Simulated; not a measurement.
Habitual settings against a tight run: the (111) slab of Sc (cut from a parent of space group no. 194; 14 atoms in the cell)

Self-consistent single point.

```
CELL_PARAMETERS angstrom
      5.75757     0.00000     0.00000
      2.87878     5.63652     0.00000
      0.00000     0.00000    22.22090
ATOMIC_POSITIONS crystal
  Sc 0.62285 0.08762 0.27002
  Sc 0.06126 0.54415 0.30540
  Sc 0.16633 0.00067 0.34078
  Sc 0.60473 0.45720 0.37616
  Sc 0.70981 0.91372 0.41154
  Sc 0.14821 0.37025 0.44693
  Sc 0.25328 0.82677 0.48231
  Sc 0.69168 0.28330 0.51769
  Sc 0.79676 0.73982 0.55307
  Sc 0.23516 0.19634 0.58845
  Sc 0.34023 0.65287 0.62384
  Sc 0.77864 0.10939 0.65922
  Sc 0.88371 0.56592 0.69460
  Sc 0.32211 0.02244 0.72998
```

Method: PBE, PAW files (plane waves).

Base settings: basis.ecutwfc = 420 eV; kpoints.mp_grid.grid = 6 5 1; hamiltonian.xc = pbe; hamiltonian.pseudopotentials = {kind: paw} (the program's default PAW files); scf.occupations.method = methfessel_paxton; scf.occupations.width = 0.05 eV.

Tight run (finer mesh or higher cutoff; not a proven limit): basis.ecutwfc: 420 eV → 590 eV; kpoints.mp_grid.grid: 6 5 1 → 9 7 1; scf.convergence.dr2_threshold: default (1e-07 eV) → 1e-09 eV. It gave Fermi level (on the code's own zero) 2.89 eV; pressure averaged over the cell with its vacuum -1.85 GPa; largest force (vector length) 0.542 eV/Å.

Quick runs, as changes from the base:
- A: the base itself
- B: basis.ecutwfc: 420 eV → 250 eV; kpoints.mp_grid.grid: 6 5 1 → 3 3 1; scf.occupations.method: methfessel_paxton → cold; scf.occupations.width: 0.05 eV → 0.5 eV; scf.convergence.dr2_threshold: default (1e-07 eV) → 0.001 eV
- C: basis.ecutwfc: 420 eV → 250 eV; kpoints.mp_grid.grid: 6 5 1 → 1 1 1; hamiltonian.xc: pbe → lda; scf.occupations.width: 0.05 eV → 0.5 eV [LDA (PW92)]
- D: kpoints.mp_grid.grid: 6 5 1 → 4 4 1; scf.occupations.method: methfessel_paxton → fermi_dirac; scf.occupations.width: 0.05 eV → 0.2 eV

Energies are extrapolated to zero smearing width, which holds to low order in the width alone.

Dashes: time of B, C, under 30 s; energy of C, another energy zero.

† marks runs with another functional, U, potentials or spin treatment: their distance from the tight run is not a convergence error alone.

The count of work is k-points × plane waves × bands × iterations; it is no time. Core times come from one kind of shared machine and are given to one figure; runs under 30 s give none.

The starting cell comes from a database of computed structures (which also holds hypothetical and non-ambient phases and stackings), without a prior relaxation at this level. The slab is cut from that crystal, and its faces are unrelaxed. Its lattice was rescaled in the plane by a random factor within 2.5 % of one.

```csv
run,energy less tight (meV/atom),largest miss in a force vector (eV/Å),count of work / tight,core time / tight (rough)
A,0.6,0.014,0.23,0.2
B,192.5,0.128,0.022,–
C†,–,0.742,0.0073,–
D,-11.1,0.158,0.14,0.2
```

Among the runs at the tight run's level, the energy misses run from 0.6 to 192.5 meV/atom.

Left out of this page: 2 runs of the series outside the window shown, repeating another row's setting, or not comparable.

Keys are those of the program.
